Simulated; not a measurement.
Worked example: zone-centre phonon calculation of LaGe3Ir (I4mm, 5 atoms in the cell).

Level of theory: LDA (PW92), PAW files made with PBE (plane waves).

```
CELL_PARAMETERS angstrom
     -2.22450     2.22450     5.05379
      2.22450    -2.22450     5.05379
      2.22450     2.22450    -5.05379
ATOMIC_POSITIONS crystal
  La 0.57853 0.57853 0.00000
  Ge 0.34263 0.84263 0.50000
  Ge 0.84263 0.34263 0.50000
  Ge 0.00049 0.00049 0.00000
  Ir 0.23877 0.23877 0.00000
```

Reference input (self-consistent single point, DFT, PBEsol, plane waves, PAW files made with PBE): basis.ecutwfc = 420 eV; kpoints.mp_grid.grid = 6 6 6; hamiltonian.xc = pbesol; hamiltonian.pseudopotentials = {kind: paw} (the program's default PAW files); scf.occupations.method = fermi_dirac; scf.occupations.width = 0.1 eV. This run's input differs from it in these lines:

Input:
```diff
@@ -16,3 +16,3 @@
 hamiltonian:
-  xc: pbesol
+  xc: lda
   pseudopotentials: { paw: { folder: ./paw }, kind: paw }
@@ -20,6 +20,4 @@
   occupations: { method: fermi_dirac, width: 0.1 eV }
-output:
-  forces: true
-  eigenvalues: true
-  stress: true
+phonons:
+  method: dfpt
```

The program printed (abridged):

```
SCF iter   1: F=—  HF=-30393.714947 eV  |F-HF|=—  |Δ(HF+E_count)|=         —  Δρ=9.29e-2  dr2=1.92e1  ethr=3.10e-3  ⟨swp⟩=5.8  Hψ=13851  notcnv=0
all-band conjugate gradients solve this SCF's bands
automatic band count: the SCF goes on with 49 bands, as 42 were too few: the levels above may hold too much charge
preconditioner: auto → Kerker (q_TF=auto, 2.571 Å⁻¹)
   [... lines left out ...]
SCF iter  11: F=—  HF=-30391.835478 eV  |F-HF|=—  |Δ(HF+E_count)|=   2.94e-8  Δρ=2.37e-6  dr2=6.47e-9  ethr=2.03e-10  ⟨swp⟩=2.0  Hψ=3658  notcnv=0  defer=6
SCF iter  12: F=—  HF=-30391.835478 eV  |F-HF|=—  |Δ(HF+E_count)|=  7.79e-10  Δρ=7.92e-7  dr2=5.19e-10  ethr=9.24e-12  ⟨swp⟩=2.0  Hψ=3669  notcnv=0  defer=6
SCF iter  13: F=—  HF=-30391.835478 eV  |F-HF|=—  |Δ(HF+E_count)|=  5.09e-10  Δρ=2.46e-7  dr2=5.57e-11  ethr=1.00e-12  ⟨swp⟩=2.9  Hψ=3768  notcnv=0  defer=6
SCF iter  14: F=-30391.835478 eV  HF=-30391.835478 eV  |F-HF|=7.28e-12  |Δ(HF+E_count)|=  1.46e-11  Δρ=9.08e-8  dr2=7.26e-12  ethr=1.00e-12  ⟨swp⟩=6.8  Hψ=9848  notcnv=0
SCF 1 converged in 14 iterations: F = -30391.835478 eV  dr2 = 7.26e-12
DFPT response loops at Γ: preconditioner auto → Kerker (q_TF=auto, 2.571 Å⁻¹) (partly filled bands, converged f_vac=0.000) …
Free energy (F): -30391.835478 eV
Internal energy: -30391.775955 eV  (E = F + TS)
E sigma→0 (E₀):  -30391.805716 eV
Entropy (-TS):   -0.059522 eV (-11.904 meV/atom)
Fermi energy:    13.724214 eV
--- Phonons (Γ-DFPT): 9 representative perturbations + reference, on 46 of 216 k-points (Σ response iterations 31) ---
  k mesh reduced under 4 symmetry operations, with k and −k counted as one. Each operation leaves every solved displacement unchanged or reverses it
  ASR residual: 1.829e-4 → 0.000e0 eV/Å²; symmetrization residual: 1.067e-5 eV/Å²
  ASR residual per site (eV/Å²): 1.54e-4 3.18e-5 3.18e-5 1.74e-5 1.83e-4
  Γ frequencies (cm⁻¹): 0.00 0.00 0.00 86.90 86.90 103.34 109.93 109.93 152.83 157.16 157.16 190.29 232.13 243.47 243.47
  non-analytic LO–TO correction: not included (Born effective charges unavailable; polar crystals: no LO–TO splitting at Γ)
```

The run converged in 14 iterations. 

Summary of the result:
- Free energy E − TS (on the zero of these files) = -30391.8355 eV
- Fermi level (on the code's own zero) = 13.72 eV
- Zone-centre frequencies (cm⁻¹; negative means imaginary) = 0, 0, 0, 87, 87, 103, 110, 110, 153, 157, 157, 190, 232, 243, 243

The starting cell comes from a database of computed structures (which also holds hypothetical and non-ambient phases and stackings), without a prior relaxation at this level. Its lattice was rescaled by a random factor within 2.5 % of one. Spin polarisation is off.

Cost on one core of a shared machine: roughly 3 min.
